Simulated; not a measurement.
Take PdP$_{2}$ (space group C2/c, No. 15; a cell from a computed database, its experimental status unchecked) as the base.

```
PdP2
1.0
    3.38895    -2.92290     0.00000
    3.38895     2.92290     0.00000
   -3.10391     0.00000     4.96500
P Pd
4 2
Direct
  0.06739   0.31222   0.33498
  0.93261   0.68778   0.66502
  0.68778   0.93261   0.16502
  0.31222   0.06739   0.83498
  0.50000   0.00000   0.50000
  0.00000   0.50000   0.00000
```

Cartesian axes are those of the cell as printed.

It is then changed as follows: biaxial strain −3.80 %, plane normal [001], relaxed out of plane (Cartesian); in-plane vectors clamped, the third vector and the atoms free.

Levels (PAW): PBEsol (420 eV, no spin-orbit coupling); r2SCAN (500 eV, without spin-orbit coupling); HSE06 (420 eV, no spin-orbit coupling).

One geometry, relaxed with PBEsol, under each level:

```csv
level,band gap,lowest conduction level above the VBM at special points,pressure
PBEsol,0.17 eV,L₂ 0.70 eV; Γ 1.28 eV; V₂ 1.58 eV; A 1.58 eV,5.92 GPa
r2SCAN,0.44 eV,L₂ 0.87 eV; Γ 1.44 eV; V₂ 1.86 eV; A 1.79 eV,9.40 GPa
HSE06,0.67 eV,L₂ 1.25 eV; Γ 1.81 eV; V₂ 2.21 eV,–
```

Single points use the geometry relaxed with PBEsol. Their cutoffs differ, which shifts pressures a little. HSE06 was sampled on its mesh, a few special points and the semilocal edge points, so its gap is an upper bound. No phonon test of stability was made. A zero or small gap of PdP2 can be the functional's error rather than a property of the material.
